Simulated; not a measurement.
Consider PbF2 in the fluorite structure (space group Fm-3m, No. 225; a = 5.899 Å).

Now apply this change: every lattice vector is stretched by 0.80 %, atoms relaxed at fixed cell.

Levels (PAW): PBEsol (420 eV, no SOC); r2SCAN (500 eV, spin-orbit coupling left out).

The geometry is relaxed with PBEsol.

| Item | Result |
|---|---|
| PBEsol smallest direct gap | 4.46 eV |
| PBEsol width of the top valence band | 1.93 eV |
| PBEsol lowest conduction level above the VBM at special points | X 4.31 eV; L 4.94 eV; U 5.22 eV; K 5.22 eV |

Task: How does going to r2SCAN change the smallest direct gap, width of the top valence band and lowest conduction level above the VBM at special points?

Result: The smallest direct gap goes up by 0.615 eV (4.46 eV → 5.08 eV); the width of the top valence band goes up by 0.168 eV, from 1.93 eV to 2.09 eV; the lowest conduction level above the VBM at special points goes from X 4.31 eV; L 4.94 eV; U 5.22 eV; K 5.22 eV to X 4.93 eV; L 5.38 eV; U 5.82 eV; K 5.82 eV.

Single points use the geometry relaxed with PBEsol. With Pb present, leaving out spin-orbit coupling can change the band edges. The cells carry an imposed strain or load. No phonon test of stability was made.
